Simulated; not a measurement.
Cost and result by functional for the surface energy of the (21-30) surface of hexagonal (lonsdaleite) Ge in its 1x1 cell, outermost plane spacing 0.44 Å in the ideal cut, in the program (plane waves, PAW). Single points on the PBE structure, on one kind of machine; costs are rough ratios of the slab run's core time (references not counted) to the cheapest single point. r2SCAN's cost holds its higher cutoff (500 against 420 eV). Differences are taken against r2SCAN for comparison alone: no measured value is at hand, so the table doesn't rank accuracy.

Slab: 36 atoms, 11.1 Å thick at the start; k 4x3x1, smearing 0.025 eV, dipole-corrected; all atoms relaxed; start symmetry kept, larger cells not searched; no spin (no spin-polarised run to compare, though such a face may carry moments), no spin-orbit, no U. The slab shows no gap over 0.04 eV on its mesh. These notes are the PBE run's.

```csv
functional,relative cost,surface energy (J/m²),less r2SCAN (J/m²)
LDA,1,1.15,-0.01
PBEsol,1,1.10,-0.06
RPBE,1,0.92,-0.24
r2SCAN,2,1.16,0.00
PBE (the relaxed run's value),–,1.00,-0.16
```

The values span 0.24 J/m², while the single points' costs differ by a factor of roughly 2. Differences are of unrounded values.

The program is a quantum-chemistry and plane-wave code.
